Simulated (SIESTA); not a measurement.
SIESTA run on the (100) slab of Ge3N4 (cut from a parent of space group no. 176; 14 atoms in the cell): self-consistent single point

Level of theory: SIESTA with GGA revPBE, numerical atomic orbitals DZP, PseudoDojo PBE standard norm-conserving potentials (rewritten from UPF to PSML).

Input:

```
# files in the folder: Ge.psml N.psml (PseudoDojo PBE standard)
SystemName  Ge3N4
SystemLabel Ge3N4

NumberOfAtoms                14
NumberOfSpecies              2
%block ChemicalSpeciesLabel
  1 32 Ge
  2 7 N
%endblock ChemicalSpeciesLabel
LatticeConstant              1.0 Ang
%block LatticeVectors
     3.052685000    0.000000000    0.000000000
     0.000000000    7.970421000    0.000000000
     0.000000000    0.000000000   18.782100000
%endblock LatticeVectors
AtomicCoordinatesFormat      Ang
%block AtomicCoordinatesAndAtomicSpecies
     2.289513750    7.808143228    9.477691827  1
     0.763171250    2.692647326   11.860107302  1
     0.763171250    5.507959432    7.835798209  1
     2.289513750    1.007620623    6.529690975  1
     2.289513750    2.950211481    9.027109248  1
     0.763171250    7.550579074   12.310708663  1
     2.289513750    1.265184777    8.344793120  2
     0.763171250    5.250395277    6.020696065  2
     2.289513750    6.349556185    8.365490994  2
     0.763171250    0.166023869    5.999998191  2
     0.763171250    3.825084742    8.555697320  2
     2.289513750    6.675705813   12.782101809  2
     2.289513750    2.725923834   10.859096500  2
     0.763171250    7.774866721   10.478702629  2
%endblock AtomicCoordinatesAndAtomicSpecies

XC.functional                GGA
XC.authors                   revPBE
PAO.BasisSize                DZP
PAO.EnergyShift              0.005 Ry
MeshCutoff                   300 Ry
%block kgrid.MonkhorstPack
    6   0   0  0.0
    0   2   0  0.0
    0   0   1  0.0
%endblock kgrid.MonkhorstPack
OccupationFunction           FD
ElectronicTemperature        580.23 K

MaxSCFIterations             150
SCF.Mixer.Method             Pulay
SCF.Mixer.Weight             0.1
SCF.Mixer.History            8
SCF.DM.Tolerance             1.0E-05
Diag.ParallelOverK           true
WriteForces                  true
Charge.Mulliken              end
```

The program printed (abridged):

```
reinit: Reading from file input.fdf

reinit: System Name: Ge3N4
reinit: System Label: Ge3N4

coor:   Atomic-coordinates input format  =     Cartesian coordinates
coor:                                          (in Angstroms)

siesta: Atomic coordinates (Bohr) and species
siesta:      4.32655  14.75525  17.91024  1        1
siesta:      1.44218   5.08837  22.41235  1        2
siesta:      1.44218  10.40853  14.80751  1        3
siesta:      4.32655   1.90413  12.33933  1        4
siesta:      4.32655   5.57509  17.05876  1        5
siesta:      1.44218  14.26853  23.26387  1        6
siesta:      4.32655   2.39085  15.76937  2        7
siesta:      1.44218   9.92181  11.37747  2        8
siesta:      4.32655  11.99892  15.80849  2        9
siesta:      1.44218   0.31374  11.33835  2       10
siesta:      1.44218   7.22836  16.16792  2       11
siesta:      4.32655  12.61526  24.15467  2       12
siesta:      4.32655   5.15125  20.52072  2       13
siesta:      1.44218  14.69237  19.80188  2       14

siesta: System type = slab

initatomlists: Number of atoms, orbitals, and projectors:     14   212   172

siesta: ******************** Simulation parameters ****************************
redata: Spin configuration                          = none
redata: Time-Reversal Symmetry                      = T
redata: Number of Atomic Species                    =        2
redata: Mesh Cutoff                                 =   300.0000 Ry
redata: Net charge of the system                    =     0.0000 |e|
redata: Min. number of SCF Iter                     =        0
redata: Max. number of SCF Iter                     =      150
redata: SCF convergence failure will abort job
redata: SCF mix quantity                            = Hamiltonian
redata: Mix DM or H after convergence               =   F
redata: Recompute H after scf cycle                 =   F
redata: Mix DM in first SCF step                    =   T
   [... lines left out ...]
diag: Parallel distribution                         =     1 x     1
diag: Used triangular part                          = Lower
diag: Absolute tolerance                            =  0.100E-15
diag: Orthogonalization factor                      =  0.100E-05
diag: Memory factor                                 =  1.0000

superc: Internal auxiliary supercell:     7 x     3 x     1  =      21
superc: Number of atoms, orbitals, and projectors:    294   4452   3612

                        Single-point calculation

superc: Internal auxiliary supercell:     7 x     3 x     1  =      21
superc: Number of atoms, orbitals, and projectors:    294   4452   3612

outcell: Unit cell vectors (Ang):
        3.052685    0.000000    0.000000
        0.000000    7.970421    0.000000
        0.000000    0.000000   18.782100

outcell: Cell vector modules (Ang)   :    3.052685    7.970421   18.782100
outcell: Cell angles (23,13,12) (deg):     90.0000     90.0000     90.0000
outcell: Cell volume (Ang**3)        :    456.9907
new_DM -- step:     1
Initializing Density Matrix...

Attempting to read DM from file... Failed...
DM filled with atomic data:

InitMesh: MESH = 32 x 90 x 200 = 576000
InitMesh: Mesh cutoff (required, used) =   300.000   303.695 Ry

stepf: Fermi-Dirac step function
        iscf     Eharris(eV)        E_KS(eV)     FreeEng(eV)     dDmax    Ef(eV) dHmax(eV)
   scf:    1   -16670.509724   -16787.617209   -16787.682370  1.565630 -6.725934 24.486172
   scf:    2   -16696.911007   -16787.648867   -16787.690592  1.532544 -5.469214 32.805212
   scf:    3   -16830.196529   -16822.036774   -16822.065841  0.871918 -6.015032  6.428395
   scf:    4   -16833.103545   -16828.688969   -16828.740528  0.117679 -6.050777  4.114154
   scf:    5   -16831.210897   -16830.085610   -16830.138399  0.051912 -5.950945  2.965780
   scf:    6   -16831.212592   -16830.730247   -16830.785857  0.040973 -5.904513  1.975334
   [... 13 lines left out ...]
   scf:   20   -16830.933635   -16830.933602   -16830.991591  0.000179 -5.974117  0.002948
   scf:   21   -16830.933603   -16830.933603   -16830.991591  0.000117 -5.974052  0.000655
   scf:   22   -16830.933601   -16830.933602   -16830.991591  0.000018 -5.974059  0.000319
   scf:   23   -16830.933606   -16830.933604   -16830.991591  0.000014 -5.974074  0.000121
   scf:   24   -16830.933604   -16830.933604   -16830.991591  0.000006 -5.974089  0.000064
SCF Convergence by DM+H criterion
max |DM_out - DM_in|         :     0.0000057496
max |H_out - H_in|      (eV) :     0.0000643101
SCF cycle converged after 24 iterations

Using DM_out to compute the final energy and forces

siesta: E_KS(eV) =           -16830.9336

siesta: E_KS - E_eggbox =    -16830.9336

siesta: Atomic forces (eV/Ang):
     1   -0.000000   -0.195912   -0.012761
     2   -0.000000   -0.704984    3.308195
     3   -0.000000    0.633484   -0.804164
     4   -0.000000   -1.786989   -0.924423
     5   -0.000000    0.007375   -0.232661
     6   -0.000000   -1.424845    1.144355
     7   -0.000000    1.013860    0.365760
     8    0.000000   -0.126913   -1.530380
     9   -0.000000    0.512762    0.663638
    10   -0.000000    0.490856   -0.966933
    11   -0.000000   -0.201767   -0.001201
    12   -0.000000    0.814463    0.682338
    13    0.000000    0.368537   -1.526648
    14   -0.000000    0.600532   -0.169561
   Tot   -0.000000    0.000458   -0.004446
   Max    3.308195
   Res    0.836576    sqrt( Sum f_i^2 / 3N )
   Max    3.308195    constrained

Stress tensor Voigt[x,y,z,yz,xz,xy] (kbar):      -64.85      -33.36      -80.23        1.72        0.00        0.00
(Free)E + p*V (eV/cell)   -16814.0267
Target enthalpy (eV/cell)   -16830.9916

siesta: Program's energy decomposition (eV):
siesta: Ebs     =     -2702.884435
siesta: Eions   =     18197.268772
siesta: Ena     =      1007.264824
siesta: Ekin    =     12522.807394
siesta: Enl     =     -7926.079308
siesta: Eso     =         0.000000
siesta: Edftu   =         0.000000
siesta: DEna    =        -9.298562
siesta: DUscf   =         7.109265
siesta: DUext   =         0.000000
siesta: Ex      =     -4000.247602
siesta: Ec      =      -235.220845
siesta: Exc     =     -4235.468446
siesta: Eharris =    -16830.933604
siesta: Etot    =    -16830.933604
siesta: FreeEng =    -16830.991591

siesta: Atomic forces (eV/Ang):
siesta:      1   -0.000000   -0.195912   -0.012761
siesta:      2   -0.000000   -0.704984    3.308195
siesta:      3   -0.000000    0.633484   -0.804164
siesta:      4   -0.000000   -1.786989   -0.924423
   [... lines left out ...]
siesta: Cell volume =        456.990743 Ang**3
siesta:          59.47774965         30.76996059  kBar
   [... lines left out ...]

              0.021  -0.054
   6 13.167   0.893   0.288   0.354   0.465   0.311   0.247   0.157   0.321
              1.997   1.995   1.995   1.995   1.997   0.058   0.019  -0.007

              0.048   0.034

Species: N
Atom  Qatom  Qorb
               2s      2s      2py     2pz     2px     2py     2pz     2px
               3Pdxy   3Pdyz   3Pdz2   3Pdxz   3Pdx2-y2
   7  5.834   1.913  -0.197   1.146   1.149   1.896   0.075   0.060  -0.250
              0.004   0.012   0.013   0.006   0.008
   8  5.242   1.750   0.081   1.093   1.348   0.931  -0.024   0.016   0.012
   [... 13 lines left out ...]

mulliken: Qtot =      124.000

Mulliken Atomic Populations:
Atom #   charge [q] valence [e]  Species
     1     1.111517   12.888483  Ge
     2     0.607594   13.392406  Ge
     3     1.039467   12.960533  Ge
     4     0.838588   13.161412  Ge
     5     1.223873   12.776127  Ge
     6     0.832599   13.167401  Ge
     7    -0.834189    5.834189  N
     8    -0.241776    5.241776  N
     9    -0.878767    5.878767  N
    10    -0.536707    5.536707  N
    11    -0.866278    5.866278  N
    12    -0.604147    5.604147  N
    13    -0.847413    5.847413  N
    14    -0.844361    5.844361  N
 Total     0.000000

siesta: Electric dipole (a.u.)  =    0.000000   -0.000000    0.387940
siesta: Electric dipole (Debye) =    0.000000   -0.000000    0.986044
```

The run converged in 24 iterations.

The starting cell comes from a database of computed structures (which also holds hypothetical and non-ambient phases and stackings), without a prior relaxation at this level. The slab is cut from that crystal, and its faces are unrelaxed. Its lattice was rescaled in the plane by a random factor within 2.5 % of one. Spin polarisation is off, though cut faces can carry moments; a gap of a slab can lie between surface states. Values carry the incompleteness of an atom-centred basis. Forces in this geometry exceed 1 eV/Å.

Cost on one core of a shared machine: roughly 70 s.
